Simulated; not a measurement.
**Thickness series in RbCl**

The parent structure is RbCl in the rock salt structure (space group Fm-3m, No. 225; a = 6.698 Å). Axes: x, y, z lie along the cube axes.

Free-standing slabs (2 atom(s) a layer) normal to the z axis with 15 Å of vacuum; in-plane cell held at bulk.

Calculations: PBE, no SOC.

Notes on the quantities. layer's space group: with vacuum.

```tsv
case	band gap	gap character	thickness between the outermost nuclei	layer's space group
base	4.84 eV	–	–	–
1 layer	4.44 eV	indirect, M → Γ	–	P4/mmm (No. 123)
2 layers	4.70 eV	direct at Γ	3.31 Å	P4/nmm (No. 129)
3 layers	4.69 eV	direct at Γ	6.67 Å	P4/mmm (No. 123)
4 layers	4.70 eV	direct at Γ	10.02 Å	P4/nmm (No. 129)
5 layers	4.71 eV	direct at Γ	13.37 Å	P4/mmm (No. 123)
6 layers	4.71 eV	direct at Γ	16.72 Å	P4/nmm (No. 129)
7 layers	4.71 eV	direct at Γ	20.07 Å	P4/mmm (No. 123)
```

No phonon test of stability was made. Labels are those of the standard path for the cell's own space group.
